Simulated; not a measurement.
A bare Ag wire along [110], 7 atoms a period, stretched and compressed along its axis from its relaxed period of 2.819 Å, atoms relaxed at each length.

The numbers are results of PBE (plane waves to 420 eV, PAW), not measurements. Mesh 1×1×22. No spin polarisation. One-dimensional cell, images about 11 Å apart. An idealised model, cut from the bulk lattice. Symmetry and one short period hold its shape; lower forms weren't sought. Values not marked SOC lack spin–orbit coupling. Buckling under compression is shut out by symmetry and the short period. Energies are free energies at a Fermi–Dirac width of 0.05 eV, from the unstrained cell.

```
strain (%)  energy (meV a period)  axial force (nN)
----------  ---------------------  ----------------
-3.0                          +59             -2.48
-1.5                          +13             -1.05
0.0                             0             -0.01
+1.5                          +10             +0.74
+3.0                          +36             +1.30
+6.0                         +124             +1.98
```

The slope of the force at zero strain is 60 nN.
